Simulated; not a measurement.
# A computed series for HfSi: response to strain

The parent structure is HfSi (space group Pnma, No. 62; a = 6.900 Å, b = 3.792 Å, c = 5.249 Å). Axes: x, y, z lie along a, b, c of the conventional cell.

Strains are applied to the cell and any free atomic positions relax; under biaxial strain the out-of-plane vector relaxes too; under stress the whole cell relaxes.

The values are results of an electronic-structure code, PBE, PAW, cutoff 420 eV, without spin-orbit coupling, earlier PAW set, not measurements.

Notes on the quantities. pressure: mean of the normal stresses, compression positive.

```csv
change,pressure,shortest interatomic distance
base,0.0 GPa,247.4 pm
"biaxial strain −2.92 %, plane normal [001], relaxed out of plane",7.0 GPa,242.7 pm
"biaxial strain −2.01 %, plane normal [001], relaxed out of plane",…,244.1 pm
"biaxial strain +2.27 %, plane normal [001], relaxed out of plane",…,251.0 pm
isotropic strain −2.70 %,14.6 GPa,240.1 pm
isotropic strain −0.83 %,…,245.1 pm
isotropic strain +0.20 %,-0.9 GPa,247.9 pm
tensor shear ε_xy = −2.27 %,…,244.8 pm
"uniaxial stress, 5 GPa tension along x",–,246.4 pm
```

Question: Complete the table.

Answer: 
- biaxial strain −2.01 %, plane normal [001], relaxed out of plane, pressure: 4.6 GPa
- biaxial strain +2.27 %, plane normal [001], relaxed out of plane, pressure: -4.2 GPa
- isotropic strain −0.83 %, pressure: 3.9 GPa
- tensor shear ε_xy = −2.27 %, pressure: 0.5 GPa

Without a gap, meshes like the base's 7×12×9 leave anisotropic stresses uncertain by several tenths of a GPa, and small strain energies with them. Beyond what the load breaks, stability against distortions was not tested. The final runs are not spin-polarised.
